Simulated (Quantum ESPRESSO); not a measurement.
# Worked example: self-consistent single point of YCu2O4 (C2/c, 14 atoms in the cell) in Quantum ESPRESSO

Level of theory: LDA (PZ), PSlibrary PAW (LDA) pseudopotentials (plane waves; Quantum ESPRESSO).

Input:

```fortran
&control
 calculation = 'scf'
 prefix = 'scf'
 outdir = './work'
 pseudo_dir = './'
 tprnfor = .true.
 tstress = .true.
/
&system
 ibrav = 0
 nat = 14
 ntyp = 4
 ecutwfc = 55
 ecutrho = 385
 occupations = 'smearing'
 smearing = 'cold'
 degauss = 0.0099958
 nspin = 2
 starting_magnetization(3) = 0.091
/
&electrons
 conv_thr = 1.0d-10
 mixing_beta = 0.3
/
ATOMIC_SPECIES
Y     88.9058  Y.pz-spn-kjpaw_psl.1.0.0.UPF
Cu1   63.5460  Cu.pz-dn-kjpaw_psl.1.0.0.UPF
Cu2   63.5460  Cu.pz-dn-kjpaw_psl.1.0.0.UPF
O     15.9990  O.pz-n-kjpaw_psl.1.0.0.UPF
ATOMIC_POSITIONS alat
Y     0.1655668980    0.5799867222    0.4904900499
Y     0.4782047587   -0.5799867222    0.1634966833
Cu1   0.0046239839   -0.3864517072    0.3269933666
Cu1   0.3172618445    0.3864517072    0.0000000000
Cu2   0.3218858284    0.0000000000    0.3269933666
Cu2   0.6345236890    0.0000000000    0.0000000000
O     0.7069578166   -0.2760038093    0.1276647502
O    -0.0631861599    0.2760038093    0.5263219830
O     0.2494517008   -0.2760038093    0.1993286164
O     0.3943199560    0.2760038093    0.4546581168
O     0.7518157126    0.1155026863    0.2620721036
O    -0.1080440559   -0.1155026863    0.3919146296
O     0.2045938047    0.1155026863    0.0649212630
O     0.4391778520   -0.1155026863    0.5890654702
K_POINTS automatic
4 4 5  1 1 1
CELL_PARAMETERS angstrom
   3.9215320000    -4.7767570000     0.0000000000
   3.9215320000     4.7767570000     0.0000000000
  -3.8643770000     0.0000000000     4.0418190000
```

Output, abridged:

```
     file Y.pz-spn-kjpaw_psl.1.0.0.UPF: wavefunction(s)  4S 4P renormalized
     file Cu.pz-dn-kjpaw_psl.1.0.0.UPF: wavefunction(s)  4S 3D renormalized
     file Cu.pz-dn-kjpaw_psl.1.0.0.UPF: wavefunction(s)  4S 3D renormalized
     file O.pz-n-kjpaw_psl.1.0.0.UPF: wavefunction(s)  2S 2P renormalized
     Message from routine setup:
     using ibrav=0 with symmetry is DISCOURAGED, use correct ibrav instead
     G-vector sticks info
     --------------------
     sticks:   dense  smooth     PW     G-vecs:    dense   smooth      PW
     Sum        4103    2341    677               130385    56327    8985

     bravais-lattice index     =            0
     lattice parameter (alat)  =      11.6790  a.u.
     unit-cell volume          =    1021.8623 (a.u.)^3
     number of atoms/cell      =           14
     number of atomic types    =            4
     number of electrons       =       114.00
     number of Kohn-Sham states=           68
     kinetic-energy cutoff     =      55.0000  Ry
     charge density cutoff     =     385.0000  Ry
     scf convergence threshold =      1.0E-10
     mixing beta               =       0.3000
     number of iterations used =            8  plain     mixing
     Exchange-correlation= SLA  PZ   NOGX NOGC
                           (   1   1   0   0   0   0   0)

     crystal axes: (cart. coord. in units of alat)
               a(1) = (   0.634524  -0.772903   0.000000 )
               a(2) = (   0.634524   0.772903   0.000000 )
               a(3) = (  -0.625276   0.000000   0.653987 )

     reciprocal axes: (cart. coord. in units 2 pi/alat)
               b(1) = (  0.787993 -0.646911  0.753399 )
               b(2) = (  0.787993  0.646911  0.753399 )
               b(3) = ( -0.000000  0.000000  1.529083 )

     ./Y.pz-spn-kjpaw_psl.1.0.0.UPF
     Pseudo is Projector augmented-wave + core cor, Zval = 11.0
     Shape of augmentation charge: PSQ
   [... lines left out ...]
         7        O      tau(   7) = (   0.7069578  -0.2760038   0.1276648  )
         8        O      tau(   8) = (  -0.0631862   0.2760038   0.5263220  )
         9        O      tau(   9) = (   0.2494517  -0.2760038   0.1993286  )
        10        O      tau(  10) = (   0.3943200   0.2760038   0.4546581  )
        11        O      tau(  11) = (   0.7518157   0.1155027   0.2620721  )
        12        O      tau(  12) = (  -0.1080441  -0.1155027   0.3919146  )
        13        O      tau(  13) = (   0.2045938   0.1155027   0.0649213  )
        14        O      tau(  14) = (   0.4391779  -0.1155027   0.5890655  )

     number of k points=    26  Marzari-Vanderbilt smearing, width (Ry)=  0.0100
                       cart. coord. in units 2pi/alat
        k(    1) = (   0.1969982   0.0000000   0.3412579), wk =   0.0250000
        k(    2) = (   0.1969982   0.0000000   0.6470745), wk =   0.0250000
        k(    3) = (   0.1969982   0.0000000  -0.5761919), wk =   0.0250000
   [... 23 lines left out ...]

     Dense  grid:   130385 G-vectors     FFT dimensions: (  75,  75,  72)

     Smooth grid:    56327 G-vectors     FFT dimensions: (  60,  60,  50)

     Initial potential from superposition of free atoms

     starting charge     113.9924, renormalised to     114.0000
     Self-consistent Calculation

     iteration #  1     ecut=    55.00 Ry     beta= 0.30
     Davidson diagonalization with overlap
     ethr =  1.00E-02,  avg # of iterations =  2.0
     Minimization algorithm failed to find Fermi energy: reverting to bisection
     Possible cause: smearing is larger than the electronic band-gap.

     total energy              =   -1706.29634265 Ry
     estimated scf accuracy    <       6.50691718 Ry

     total magnetization       =     1.97 Bohr mag/cell
     absolute magnetization    =     2.03 Bohr mag/cell

     iteration #  2     ecut=    55.00 Ry     beta= 0.30
     Davidson diagonalization with overlap
     ethr =  5.71E-03,  avg # of iterations =  2.0

     total energy              =   -1707.86084479 Ry
     estimated scf accuracy    <       2.46589101 Ry

     total magnetization       =     0.51 Bohr mag/cell
     absolute magnetization    =     0.62 Bohr mag/cell

     iteration #  3     ecut=    55.00 Ry     beta= 0.30
     Davidson diagonalization with overlap
     ethr =  2.16E-03,  avg # of iterations =  2.0

   [... lines left out ...]
     absolute magnetization    =     1.68 Bohr mag/cell

     iteration # 24     ecut=    55.00 Ry     beta= 0.30
     Davidson diagonalization with overlap
     ethr =  1.52E-13,  avg # of iterations =  5.1

     Magnetic moment per site  (integrated on atomic sphere of radius R)
     atom   1 (R=0.158)  charge=  7.4938  magn=  0.0084
     atom   2 (R=0.158)  charge=  7.4938  magn=  0.0084
     atom   3 (R=0.123)  charge=  8.2237  magn=  0.1074
     atom   4 (R=0.123)  charge=  8.2237  magn=  0.1074
     atom   5 (R=0.128)  charge=  8.4120  magn=  0.3294
     atom   6 (R=0.128)  charge=  8.4120  magn=  0.3294
     atom   7 (R=0.123)  charge=  5.0431  magn=  0.0776
     atom   8 (R=0.123)  charge=  5.0431  magn=  0.0776
     atom   9 (R=0.123)  charge=  5.0431  magn=  0.0776
     atom  10 (R=0.123)  charge=  5.0431  magn=  0.0776
     atom  11 (R=0.123)  charge=  5.0403  magn=  0.0763
     atom  12 (R=0.123)  charge=  5.0403  magn=  0.0763
     atom  13 (R=0.123)  charge=  5.0403  magn=  0.0763
     atom  14 (R=0.123)  charge=  5.0403  magn=  0.0763
     End of self-consistent calculation

 ------ SPIN UP ------------

          k = 0.1970 0.0000 0.3413 (  7044 PWs)   bands (ev):

   -30.7464 -30.7152 -11.4308 -11.3071 -11.2822 -11.0580 -11.0424 -10.8226
    -8.4940  -7.8199  -7.4922  -7.4595  -7.3224  -7.0919  -7.0789  -6.8444
     3.0274   3.5548   3.9706   3.9850   4.1132   4.1481   4.2510   4.5829
     4.6005   4.9761   5.1505   5.3776   5.4505   5.6354   5.8176   6.0748
     6.2585   6.2857   6.3705   6.7399   6.7518   6.9094   6.9924   7.1012
     7.3447   7.4056   7.4550   7.4981   7.5947   7.6875   7.8016   7.8418
     7.9937   8.1241   8.3955   8.5502   8.6123   8.6351   8.7484   8.7766
     9.7957   9.9725  10.4126  10.9741  14.6132  14.6656  14.7695  15.3819
    15.6474  15.9588  16.2242  16.5234

          k = 0.1970 0.0000 0.6471 (  7034 PWs)   bands (ev):

   -30.7358 -30.7257 -11.4823 -11.4053 -11.2699 -11.1131 -10.9140 -10.7916
    -8.0810  -7.9135  -7.7220  -7.4229  -7.3257  -7.1201  -7.0737  -6.9352
     3.2007   3.5875   3.9632   4.0329   4.1855   4.3138   4.3382   4.5657
     4.6530   4.9034   4.9573   5.0473   5.4426   5.7768   5.9320   6.0555
     6.1406   6.1641   6.4071   6.4674   6.6310   6.8225   6.8748   6.9512
     7.3000   7.4393   7.4786   7.7065   7.7152   7.7913   7.9573   8.0357
     8.1056   8.1676   8.1926   8.3340   8.5509   8.6466   8.7905   8.8246
     9.9936  10.0031  10.5806  10.6464  14.4366  14.4506  15.1380  15.3516
    15.8085  15.9401  16.4878  16.6431

   [... 24 blocks of this kind left out ...]

 ------ SPIN DOWN ----------

          k = 0.1970 0.0000 0.3413 (  7044 PWs)   bands (ev):

   -30.7381 -30.7071 -11.4046 -11.2864 -11.2607 -11.0412 -11.0234 -10.8077
    -8.3813  -7.6932  -7.3718  -7.3338  -7.1905  -6.9691  -6.9572  -6.7154
     3.1149   3.6780   4.1342   4.2001   4.2427   4.2676   4.3714   4.7116
     4.7849   5.0775   5.2630   5.4814   5.6455   5.8012   5.9390   6.2185
     6.3990   6.4321   6.5390   6.8619   6.8951   7.0716   7.1727   7.2552
     7.5028   7.5291   7.6251   7.6608   7.7479   7.8772   7.9822   8.0013
     8.1254   8.2519   8.5416   8.7058   8.7669   8.7931   8.8922   8.9754
   [... lines left out ...]
     the Fermi energy is    10.1435 ev
!    total energy              =   -1708.21372593 Ry
     total magnetization       =     1.61 Bohr mag/cell
     absolute magnetization    =     1.68 Bohr mag/cell
   [... lines left out ...]
     atom    2 type  1   force =    -0.00000000    0.00032038   -0.00000000
     atom    3 type  2   force =     0.00000000    0.00000000    0.00000000
     atom    4 type  2   force =     0.00000000    0.00000000    0.00000000
     atom    5 type  3   force =     0.00000000    0.00000000    0.00000000
     atom    6 type  3   force =     0.00000000    0.00000000    0.00000000
     atom    7 type  4   force =    -0.00416552    0.00916963   -0.00097934
     atom    8 type  4   force =     0.00416552   -0.00916963    0.00097934
     atom    9 type  4   force =     0.00416552    0.00916963    0.00097934
     atom   10 type  4   force =    -0.00416552   -0.00916963   -0.00097934
     atom   11 type  4   force =     0.00044538   -0.00871598   -0.01217558
     atom   12 type  4   force =    -0.00044538    0.00871598    0.01217558
     atom   13 type  4   force =    -0.00044538   -0.00871598    0.01217558
     atom   14 type  4   force =     0.00044538    0.00871598   -0.01217558

     Total force =     0.036158     Total SCF correction =     0.000010

          total   stress  (Ry/bohr**3)                   (kbar)     P=      -75.21
  -0.00038562   0.00000000  -0.00011602          -56.73        0.00      -17.07
   0.00000000  -0.00056812  -0.00000000            0.00      -83.57       -0.00
  -0.00011602   0.00000000  -0.00057998          -17.07        0.00      -85.32

   JOB DONE.
```

The run converged in 24 iterations.

The starting cell comes from a database of computed structures (which also holds hypothetical and non-ambient phases and stackings), without a prior relaxation at this level. Its lattice was rescaled by a random factor within 2.5 % of one. The magnetic order is the one reached from the typed start; others were not searched systematically. With a pressure of about -8 GPa the cell is away from its equilibrium volume at this level. The off-diagonal (shear) stress printed here is not reliable: this PAW calculation has a known fault in the shear components.

Cost on one core of a shared machine: roughly 30 min.
